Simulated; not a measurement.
Consider the energy of the reaction as written. Reaction: 2 cell B → cell A + Al (fcc). A negative value means that the right-hand side lies lower.

Cell A: cell B doubled along a, with one atom missing at a grain boundary (a vacancy), composition Al59, 2.59 g/cm³, unstrained in plane, with a, b and their angle held at those of Al (fcc, Fm-3m); spin state with PBE: run without spin, k-point mesh 5×6×2.
```
CELL_PARAMETERS angstrom
      8.08222     0.00000     0.00000
      0.00000     6.38950     0.02594
      0.00000     0.07879    19.78761
ATOMIC_POSITIONS crystal
  Al 0.17887 0.64895 0.04249
  Al 0.43141 0.31913 0.03962
  Al 0.17887 0.05219 0.08689
  Al 0.42833 0.74074 0.12960
  Al 0.17887 0.43939 0.16098
  Al 0.17887 0.84025 0.22428
  Al 0.42669 0.54266 0.25950
  Al 0.42057 0.14830 0.18800
  Al 0.17887 0.24727 0.29174
  Al 0.42367 0.93820 0.31488
  Al 0.17887 0.65691 0.38044
  Al 0.42923 0.92987 0.44646
  Al 0.42996 0.32975 0.38140
  Al 0.17887 0.23685 0.47140
  Al 0.42892 0.53678 0.50205
  Al 0.42841 0.72902 0.95593
  Al 0.17887 0.40883 0.93236
  Al 0.41849 0.12706 0.89740
  Al 0.17887 0.82417 0.86450
  Al 0.42647 0.52419 0.83016
  Al 0.42718 0.92878 0.76478
  Al 0.17887 0.63003 0.73251
  Al 0.17887 0.22596 0.79625
  Al 0.42904 0.32921 0.69931
  Al 0.17887 0.02988 0.66597
  Al 0.42816 0.73093 0.63454
  Al 0.17887 0.82933 0.53512
  Al 0.17887 0.43287 0.60030
  Al 0.42850 0.13448 0.57133
  Al 0.67887 0.63988 0.04392
  Al 0.92633 0.31913 0.03962
  Al 0.67887 0.03177 0.97852
  Al 0.67887 0.04444 0.10862
  Al 0.92941 0.74074 0.12960
  Al 0.67887 0.43766 0.16453
  Al 0.67887 0.83122 0.23219
  Al 0.93105 0.54266 0.25950
  Al 0.93718 0.14830 0.18800
  Al 0.67887 0.23946 0.29103
  Al 0.93407 0.93820 0.31488
  Al 0.67887 0.65975 0.38056
  Al 0.92851 0.92987 0.44646
  Al 0.92778 0.32975 0.38140
  Al 0.67887 0.23506 0.47184
  Al 0.92882 0.53678 0.50205
  Al 0.92933 0.72902 0.95593
  Al 0.67887 0.42641 0.92505
  Al 0.93925 0.12706 0.89740
  Al 0.67887 0.82365 0.85617
  Al 0.93127 0.52419 0.83016
  Al 0.93056 0.92878 0.76478
  Al 0.67887 0.62686 0.73063
  Al 0.67887 0.22609 0.79760
  Al 0.92870 0.32921 0.69931
  Al 0.67887 0.02919 0.66658
  Al 0.92958 0.73093 0.63454
  Al 0.67887 0.82954 0.53604
  Al 0.67887 0.43171 0.59990
  Al 0.92924 0.13448 0.57133
```

Cell B: a periodic stack of two Al grains with grain boundaries between them, composition Al30, 2.60 g/cm³, unstrained in plane, with a, b and their angle held at those of Al (fcc, Fm-3m); spin state with PBE: run without spin, k-point mesh 11×7×3.
```xyz
30
Lattice="4.0411 0.0000 0.0000 0.0000 6.3895 -0.0159 0.0000 -0.0482 19.9912" Properties=species:S:1:pos:R:3 pbc="T T T"
Al     1.4457     4.1010     0.8413
Al     3.4662     2.0033     0.8920
Al     1.4457     0.2298    19.5493
Al     1.4457     0.2103     2.1570
Al     3.4662     4.6473     2.6377
Al     1.4457     2.7464     3.2687
Al     1.4457     5.2746     4.6326
Al     3.4662     3.4173     5.2296
Al     3.4662     0.8890     3.8657
Al     1.4457     1.5163     5.8607
Al     3.4662     5.9534     6.3413
Al     1.4457     4.1604     7.6063
Al     3.4662     5.8857     8.9403
Al     3.4662     2.0627     7.6570
Al     1.4457     1.4553     9.4493
Al     3.4662     3.3807    10.0545
Al     3.4662     4.6602    19.0402
Al     1.4457     2.7348    18.4351
Al     3.4662     0.8588    17.7821
Al     1.4457     5.2939    17.0670
Al     3.4662     3.3855    16.5059
Al     3.4662     5.9440    15.1950
Al     1.4457     4.0156    14.5544
Al     1.4457     1.4742    15.8314
Al     3.4662     2.0998    13.9352
Al     1.4457     0.1715    13.2946
Al     3.4662     4.6413    12.6582
Al     1.4457     5.2567    10.7075
Al     1.4457     2.7300    11.9837
Al     3.4662     0.8215    11.4225
```

Reference: Al (fcc, Fm-3m), 1 atom in the cell, a perfect crystal on lattice vectors that match the other cells', k-point mesh 11×7×70 on the run's own vectors.

Plane-wave PAW calculations with the program, its default PAW set, cutoff 420 eV, 500 eV for r2SCAN. The structures are at rest with PBE, within the held lattices; other levels are single points on them. Neutral cells; Fermi-Dirac smearing of at most 0.10 eV in the solids, energies taken to zero width. The lattices are those relaxed with PBE or held as stated, so at other levels the solids can be strained, which adds to the spread. Larger cells are relaxed from a start prepared with the learned potential CHGNet, on a coarser mesh till forces fall under 0.03 eV/Å, which some starts already meet. A dispersion term (D3(BJ), or D4 for r2SCAN) was computed beside these levels and is taken off wherever the name lacks it. No zero-point or thermal terms. The structures are the rest points that the relaxations reached, not proven lowest. Values are for these cell sizes. The cells' k-point meshes differ in density, so the last digit is unsettled. Cell A has symmetry Pm and got no random move, so less symmetric positions, which may lie lower, weren't tried. Cell B has symmetry P2₁/m and got no random move, so less symmetric positions, which may lie lower, weren't tried.

Problem. Estimate the value that r2SCAN returns for this input.

Solution. 0.41 eV, for 2 cell B → cell A + Al (fcc).

Problem. How does the value move with the functional?

Solution. 
| Functional | value (eV) | less r2SCAN |
|---|---|---|
| PBE | 0.37 | -0.04 |

The levels span only 0.04 eV, too little to tell them apart.
